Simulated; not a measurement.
Take CdS in the wurtzite structure (space group P6_3mc, No. 186) as the base.

```
CELL_PARAMETERS angstrom
      4.19618     0.00000     0.00000
     -2.09809     3.63400     0.00000
      0.00000     0.00000     6.82953
ATOMIC_POSITIONS crystal
  Cd 0.33333 0.66667 0.99917
  Cd 0.66667 0.33333 0.49917
  S  0.33333 0.66667 0.37563
  S  0.66667 0.33333 0.87563
```

The other end (x = 1) is ZnS in the wurtzite structure (space group P6_3mc, No. 186): 20.18 Å³/atom, gap 2.08 eV.

The values are results of PBE, without spin-orbit coupling, not measurements.

Before the change:

- Electron mass: 0.12 mₑ along c, 0.13 mₑ across (at Γ)
- Shortest interatomic distance: 2.565 Å
- Band gap: 1.11 eV

It is then changed as follows: a fraction x = 0.75 of the Cd sites is given to Zn, ordered in a cell of 8 atoms (starting symmetry P3m1) and fully relaxed.

Tabulated Pauling electronegativity and covalent radius: Cd 1.69, 1.44 Å; Zn 1.65, 1.22 Å.

Starting cell:

```
Zn3CdS4
1.0
   -1.97286    -3.41709     0.00000
   -1.97286     3.41709     0.00000
    0.00000     0.00000   -12.84377
Cd Zn S
1 3 4
Direct
  0.66667   0.33333   0.50042
  0.66667   0.33333   0.00042
  0.33333   0.66667   0.75042
  0.33333   0.66667   0.25042
  0.66667   0.33333   0.81218
  0.66667   0.33333   0.31218
  0.33333   0.66667   0.56218
  0.33333   0.66667   0.06218
```

**Question.** What does the calculation give for the electron mass after the change?

**Answer.** The electron mass changes from 0.12 mₑ along c, 0.13 mₑ across (at Γ) to 0.14 mₑ along c, 0.17 mₑ across (at Γ).

**Question.** Estimate the effect on the shortest interatomic distance.

**Answer.** The shortest interatomic distance drops by 0.216 Å, from 2.565 Å to 2.349 Å.

**Question.** Estimate the effect on the mixing energy.

**Answer.** The mixing energy is +23 meV/atom.

**Question.** Predict the new band gap.

**Answer.** The band gap goes up by 0.414 eV to 1.53 eV.

Each cell is one ordered arrangement of few atoms, which overstates ordering effects compared with a random alloy. Masses are band curvatures over ±0.01 Å⁻¹ around the edge. Whether these cells are dynamically stable was not tested.
